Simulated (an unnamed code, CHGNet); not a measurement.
W (bcc), {112} plane, cut in the gap of 1.30 Å, slip along 1/2<111>

One fault in a tilted periodic cell of 12 layers (15.597 Å high, held); atoms relax along the normal alone, which with the held height raises the peaks somewhat. Slip vector 2.757 Å long. Levels: PBE (unnamed code, plane waves, PAW) and the machine-learned potential CHGNet 0.3.0.

No spin-orbit coupling.

```json
[
 {"fraction of slip": "0.000", "CHGNet γ (mJ/m²)": "0", "PBE γ (mJ/m²)": "0"},
 {"fraction of slip": "0.083", "CHGNet γ (mJ/m²)": "62", "PBE γ (mJ/m²)": "…"},
 {"fraction of slip": "0.167", "CHGNet γ (mJ/m²)": "249", "PBE γ (mJ/m²)": "683"},
 {"fraction of slip": "0.250", "CHGNet γ (mJ/m²)": "472", "PBE γ (mJ/m²)": "1110"},
 {"fraction of slip": "0.333", "CHGNet γ (mJ/m²)": "657", "PBE γ (mJ/m²)": "1410"},
 {"fraction of slip": "0.417", "CHGNet γ (mJ/m²)": "782", "PBE γ (mJ/m²)": "…"},
 {"fraction of slip": "0.500", "CHGNet γ (mJ/m²)": "852", "PBE γ (mJ/m²)": "1790"},
 {"fraction of slip": "0.583", "CHGNet γ (mJ/m²)": "829", "PBE γ (mJ/m²)": "…"},
 {"fraction of slip": "0.667", "CHGNet γ (mJ/m²)": "714", "PBE γ (mJ/m²)": "1710"},
 {"fraction of slip": "0.750", "CHGNet γ (mJ/m²)": "514", "PBE γ (mJ/m²)": "1350"},
 {"fraction of slip": "0.833", "CHGNet γ (mJ/m²)": "262", "PBE γ (mJ/m²)": "774"},
 {"fraction of slip": "0.917", "CHGNet γ (mJ/m²)": "64", "PBE γ (mJ/m²)": "…"}
]
```

**Question.** What belongs in the gaps?

**Answer.** 
- 0.083, PBE γ (mJ/m²): 216
- 0.417, PBE γ (mJ/m²): 1620
- 0.583, PBE γ (mJ/m²): 1850
- 0.917, PBE γ (mJ/m²): 227

At the PBE peak CHGNet gives 45 % of the PBE energy.
